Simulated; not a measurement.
Consider BP in the zinc blende structure (space group F-43m, No. 216; a = 4.548 Å). Axes: x, y, z lie along the cube axes.

The values are results of PBE (PAW; 420 eV plane waves; scalar-relativistic without spin-orbit coupling), not measurements.

A first run, uniaxial strain ε_xx = −1.91 %, gives secant values C11 ≈ 350 GPa and C12 ≈ 81 GPa from its stress. A second run applies isotropic strain +2.15 %.

Task: What does linear elasticity predict for the bulk modulus −ΔP/(ΔV/V₀) in the second run, and what does the run give?

Result: Linear elasticity: (C11 + 2 C12)/3 = 170 GPa. The run gives 140 GPa; any difference comes from nonlinear terms at these strains and numerical noise.

Stability against distortions was not tested.
